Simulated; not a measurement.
Consider a periodic stack without vacuum, tetragonal BaTiO3 (0 0 1) on cubic KMgF3 (0 0 1) (film strained to the substrate, faces as cut): substrate slab Mg4F11K3, film Ba3Ti3O9, surface cells [[0, 1], [-1, 0]] and [[0, 1], [-1, 0]], film strained by +1.7 and +1.7 %, faces FMg/FMg and OTi/BaO as cut (like faces can put a slab off its formula). Its start:

```xyz
33
Lattice="4.0539 0.0000 -0.1472 0.0000 4.0539 0.1139 -0.9955 -0.9132 26.7365" Properties=species:S:1:pos:R:3 pbc="T T T"
Mg    -0.6518     0.6440     0.9033
F      1.3744     0.6386     0.8423
F     -0.6503     2.6719     0.9713
K      1.4731     2.5923     3.0758
Mg    -0.4795     0.5086     5.0273
F      1.5453     0.5111     4.9041
F     -0.4817     2.5374     5.0339
F     -0.5687     0.5794     2.9273
K      1.6340     2.4649     7.0937
Mg    -0.3218     0.3819     9.0945
F      1.7051     0.3783     9.0050
F     -0.3204     2.4098     9.1214
F     -0.4000     0.4453     7.0325
K      1.7651     2.3544    11.1247
Mg    -0.1887     0.2907    13.1769
F      1.8348     0.2581    13.3259
F     -0.2084     2.3147    12.9940
F     -0.2496     0.3344    11.1248
Ba     0.0288     1.9917    17.4403
Ti     2.0293    -0.0647    15.4330
O      2.0051     0.0782    17.3451
O      1.9322     2.2174    15.5253
O     -0.1575     0.1471    15.2638
Ba     0.1870     1.8997    21.5294
Ti     2.1893    -0.1230    19.4166
O      2.1394    -0.0429    21.3784
O      2.0622     2.0857    19.4398
O     -0.0042     0.0132    19.4452
Ba     0.3250     1.7947    25.5505
Ti     2.3259    -0.2229    23.4701
O      2.2972    -0.1708    25.4047
O      2.2106     1.9604    23.4913
O      0.1515    -0.1003    23.5090
```

The start was prepared with a machine-learned potential, and the result is one local minimum, with the in-plane cell held and forces under 0.04 eV/Å; the film can end far from its bulk form.

These are PBE (plane waves to 420 eV, PAW) values and carry that method's errors. Scalar-relativistic, without spin–orbit coupling; the runs are not spin-polarised; PBE gaps are too small against experiment. Its k-point mesh 6×6×1, Fermi–Dirac width 0.05 eV.

Question: Predict the relaxed interface.

Answer: 
```
Quantity                                                                                                           Value
--------------------------------------------------------------------------------  --------------------------------------
interface area                                                                                                   16.5 Å²
period                                                                                                           26.52 Å
gaps between the outermost planes at the two interfaces                                                  1.92 and 2.09 Å
Ba–Mg contacts across the interfaces within 1.22 times the sum of covalent radii                          4, mean 3.55 Å
Ba–F contacts across the interfaces within 1.22 times the sum of covalent radii                           4, mean 2.93 Å
Mg–O contacts across the interfaces within 1.22 times the sum of covalent radii                           2, mean 2.09 Å
Mg–Ti contacts across the interfaces within 1.22 times the sum of covalent radii                          2, mean 3.10 Å
two interfaces                                                                    unlike, so that offsets are their mean
```
